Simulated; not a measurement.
A structure of Ti-slab on hBN (a run towards one local minimum of the spacing) (the planes next to the gap being B/N below and Ti above; layers strained to one cell) off equilibrium:

```yaml
crystal:
  lattice:
    - [7.52646, 0.00000, 0.00000]
    - [-3.76323, 6.51810, 0.00000]
    - [0.00000, 0.00000, 28.00000]
  atoms:
    - { symbol: B, position: [0.11111, 0.22222, 0.33929] }
    - { symbol: B, position: [0.11111, 0.55556, 0.33929] }
    - { symbol: B, position: [0.11111, 0.88889, 0.33929] }
    - { symbol: B, position: [0.44444, 0.22222, 0.33929] }
    - { symbol: B, position: [0.44444, 0.55556, 0.33929] }
    - { symbol: B, position: [0.44444, 0.88889, 0.33929] }
    - { symbol: B, position: [0.77778, 0.22222, 0.33929] }
    - { symbol: B, position: [0.77778, 0.55556, 0.33929] }
    - { symbol: B, position: [0.77778, 0.88889, 0.33929] }
    - { symbol: N, position: [0.22222, 0.11111, 0.33929] }
    - { symbol: N, position: [0.22222, 0.44444, 0.33929] }
    - { symbol: N, position: [0.22222, 0.77778, 0.33929] }
    - { symbol: N, position: [0.55556, 0.11111, 0.33929] }
    - { symbol: N, position: [0.55556, 0.44444, 0.33929] }
    - { symbol: N, position: [0.55556, 0.77778, 0.33929] }
    - { symbol: N, position: [0.88889, 0.11111, 0.33929] }
    - { symbol: N, position: [0.88889, 0.44444, 0.33929] }
    - { symbol: N, position: [0.88889, 0.77778, 0.33929] }
    - { symbol: Ti, position: [0.80952, 0.76190, 0.41429] }
    - { symbol: Ti, position: [0.95238, 0.19048, 0.41429] }
    - { symbol: Ti, position: [0.09524, 0.61905, 0.41429] }
    - { symbol: Ti, position: [0.23810, 0.04762, 0.41429] }
    - { symbol: Ti, position: [0.38095, 0.47619, 0.41429] }
    - { symbol: Ti, position: [0.52381, 0.90476, 0.41429] }
    - { symbol: Ti, position: [0.66667, 0.33333, 0.41429] }
    - { symbol: Ti, position: [0.76191, 0.95238, 0.49643] }
    - { symbol: Ti, position: [0.90476, 0.38095, 0.49643] }
    - { symbol: Ti, position: [0.04762, 0.80952, 0.49643] }
    - { symbol: Ti, position: [0.19048, 0.23810, 0.49643] }
    - { symbol: Ti, position: [0.33333, 0.66667, 0.49643] }
    - { symbol: Ti, position: [0.47619, 0.09524, 0.49643] }
    - { symbol: Ti, position: [0.61905, 0.52381, 0.49643] }
    - { symbol: Ti, position: [0.80952, 0.76190, 0.57857] }
    - { symbol: Ti, position: [0.95238, 0.19048, 0.57857] }
    - { symbol: Ti, position: [0.09524, 0.61905, 0.57857] }
    - { symbol: Ti, position: [0.23810, 0.04762, 0.57857] }
    - { symbol: Ti, position: [0.38095, 0.47619, 0.57857] }
    - { symbol: Ti, position: [0.52381, 0.90476, 0.57857] }
    - { symbol: Ti, position: [0.66667, 0.33333, 0.57857] }
    - { symbol: Ti, position: [0.76191, 0.95238, 0.66071] }
    - { symbol: Ti, position: [0.90476, 0.38095, 0.66071] }
    - { symbol: Ti, position: [0.04762, 0.80952, 0.66071] }
    - { symbol: Ti, position: [0.19048, 0.23810, 0.66071] }
    - { symbol: Ti, position: [0.33333, 0.66667, 0.66071] }
    - { symbol: Ti, position: [0.47619, 0.09524, 0.66071] }
    - { symbol: Ti, position: [0.61905, 0.52381, 0.66071] }
```

Method: PBE+D3(BJ) (plane waves to 420 eV, PAW). No spin–orbit coupling; the runs are not spin-polarised. Its k-point mesh 5×5×1, Fermi–Dirac width 0.05 eV. A dipole correction is on.

### Question
What forces act on the atoms (eV/Å, in the order given)?

### Answer
| atom | Fx | Fy | Fz |
|---|---|---|---|
| B1 | 0.216 | -0.299 | 0.697 |
| B2 | 0.307 | 0.236 | -1.240 |
| B3 | -0.367 | -0.037 | 0.697 |
| B4 | -0.582 | -0.151 | 0.978 |
| B5 | -0.358 | 0.148 | -1.240 |
| B6 | 0.051 | -0.384 | -1.240 |
| B7 | 0.421 | -0.428 | 0.978 |
| B8 | 0.160 | 0.579 | 0.978 |
| B9 | 0.151 | 0.337 | 0.697 |
| N10 | 0.666 | -0.819 | -1.696 |
| N11 | 0.730 | 0.291 | -0.582 |
| N12 | -0.113 | -0.778 | -0.582 |
| N13 | 0.176 | -0.173 | -0.392 |
| N14 | -0.238 | -0.067 | -0.392 |
| N15 | -0.617 | 0.487 | -0.582 |
| N16 | 0.376 | 0.986 | -1.696 |
| N17 | 0.061 | 0.239 | -0.392 |
| N18 | -1.042 | -0.167 | -1.696 |
| Ti19 | 0.736 | 0.240 | 1.216 |
| Ti20 | -0.160 | -0.757 | 1.216 |
| Ti21 | -0.754 | 0.754 | 0.808 |
| Ti22 | -0.576 | 0.517 | 1.216 |
| Ti23 | -0.276 | -1.030 | 0.808 |
| Ti24 | 1.030 | 0.276 | 0.808 |
| Ti25 | 0.000 | 0.000 | -0.178 |
| Ti26 | -0.126 | 0.028 | -0.086 |
| Ti27 | -0.217 | -0.002 | 0.030 |
| Ti28 | 0.039 | -0.123 | -0.086 |
| Ti29 | 0.087 | 0.095 | -0.086 |
| Ti30 | 0.000 | 0.000 | -0.157 |
| Ti31 | 0.106 | 0.189 | 0.030 |
| Ti32 | 0.110 | -0.187 | 0.030 |
| Ti33 | -0.003 | -0.031 | 0.481 |
| Ti34 | -0.025 | 0.018 | 0.481 |
| Ti35 | -0.015 | -0.011 | 0.419 |
| Ti36 | 0.028 | 0.013 | 0.481 |
| Ti37 | 0.017 | -0.008 | 0.419 |
| Ti38 | -0.002 | 0.018 | 0.419 |
| Ti39 | 0.000 | 0.000 | 0.449 |
| Ti40 | 0.000 | -0.005 | -0.297 |
| Ti41 | 0.018 | 0.006 | -0.293 |
| Ti42 | 0.004 | 0.002 | -0.297 |
| Ti43 | -0.004 | 0.003 | -0.297 |
| Ti44 | 0.000 | 0.000 | -0.245 |
| Ti45 | -0.004 | -0.019 | -0.293 |
| Ti46 | -0.014 | 0.013 | -0.293 |
